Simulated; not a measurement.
Start from GaSb in the zinc blende structure (space group F-43m, No. 216; a = 6.1115 Å).

It is then changed as follows: full substitution Ga → As, then cell and atoms are relaxed.

Levels (PAW): PBEsol (420 eV, without spin-orbit coupling); r2SCAN (500 eV, no spin-orbit coupling).

The geometry is relaxed with PBEsol.

| Quantity | Result |
|---|---|
| PBEsol pressure | 0.0 GPa |

Problem. Predict the pressure from r2SCAN.

Solution. The pressure goes from zero to 1.2 GPa.

Single points use the geometry relaxed with PBEsol. Their cutoffs differ, which shifts pressures a little. No phonon test of stability was made. As relaxed here, SbAs is a hypothetical phase, not in the database extracts checked. The final runs are not spin-polarised.
